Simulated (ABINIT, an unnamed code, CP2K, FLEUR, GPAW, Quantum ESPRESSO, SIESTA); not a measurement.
## One structure in several programs: CaC2 (I4/mmm, 3 atoms in the cell)

Self-consistent single point.

```yaml
crystal:
  lattice:
    - [-1.93430, 1.93430, 3.20211]
    - [1.93430, -1.93430, 3.20211]
    - [1.93430, 1.93430, -3.20211]
  atoms:
    - { symbol: Ca, position: [0.00000, 0.00000, 0.00000] }
    - { symbol: C, position: [0.59789, 0.59789, 0.00000] }
    - { symbol: C, position: [0.40211, 0.40211, 0.00000] }
```

All programs got the same cell, k-point mesh and kind of occupations (some realise fixed ones as a very narrow smearing) (in the unnamed code's words: kpoints.mp_grid.grid = 12 12 12; scf.occupations.method = fixed); potentials, basis and cutoffs are each program's usual ones.

```csv
code,model,pressure (GPa),largest force (eV/Å),gap on the mesh (eV),k-points,cutoff
CP2K,"LDA (Pade form), GPW, DZVP-MOLOPT-SR-GTH basis, GTH-PADE potentials (GTH_POTENTIALS)",-4.71,0.142,1.098,868,grid 500 Ry
SIESTA,"LDA PW92, numerical atomic orbitals TZP, PseudoDojo LDA standard norm-conserving potentials (rewritten from UPF to PSML)",4.82,2.188,1.762,948,grid 300 Ry
Quantum ESPRESSO,"LDA (PZ), GBRV 1.5 ultrasoft (LDA) pseudopotentials",-4.36,0.255,1.189,163,40 Ry
ABINIT,"LDA (PW92), PAW (JTH v2.0 LDA PAW)",-4.39,0.179,1.166,163,21 Ha
GPAW,"LDA (Perdew-Wang 92), GPAW PAW datasets LDA (gpaw-data 1.0.1)",–,0.127,1.186,163,950 eV
FLEUR,"LDA (Perdew-Zunger), all-electron FLAPW (FLEUR), scalar-relativistic valence",–,0.605,1.080,163,Kmax 4 1/bohr
unnamed code,"LDA (PW92), default PAW files made with PBE",-4.71,0.095,1.181,163,420 eV
```

A dash marks a value that a program does not give, or that is left out as unsure.

Gaps are read on the mesh.

The spread over the programs that give each value: pressure within 9.53 GPa; largest force within 2.093 eV/Å; gap on the mesh within 0.682 eV.

The starting cell comes from a database of computed structures (which also holds hypothetical and non-ambient phases and stackings), without a prior relaxation at this level. On the unnamed code's run: In the base run, with a pressure of about -4 GPa the cell is away from its equilibrium volume at this level.

Problem. Why do the programs differ, and what cannot be compared?

Solution. Differences of this kind can come from the potentials, where these differ, and from what each basis and cutoff leave unconverged. The zero of total energies and Fermi levels follows the potentials and each program's conventions, so they are not compared here. CP2K and SIESTA use small atom-centred bases, whose incompleteness enters pressures, forces and empty levels differently from a plane-wave cutoff. FLEUR treats all electrons, but the usual bases taken here (sphere radii, linearisation, local orbitals, empty states) were not tested for convergence, so the values are no reference for the others. The unnamed code's pressure is given at a fixed set of plane waves, as the other plane-wave codes print theirs; with its correction for the finite basis it is -4.45 GPa (the shift of 0.27 GPa shows how far the cutoff is from converged). The pressure of GPAW is left out: its cutoff lies under the one at which its stress was checked. The same LDA comes in different parametrisations, which differ slightly. The programs reduce the same mesh by symmetry to different extents, which changes the work and not the result. In the pressure, SIESTA (by 9.21) lies more than 1 GPa from the median of the plane-wave programs. In the gap, SIESTA (by 0.579) lies more than 0.12 eV from the median of the plane-wave programs. In the largest force, SIESTA (2.188 eV/Å) and FLEUR (0.605 eV/Å) lie well above the plane-wave programs (0.095 to 0.255 eV/Å).

The unnamed code is a program for electronic structure.

Keys are those of the unnamed code.
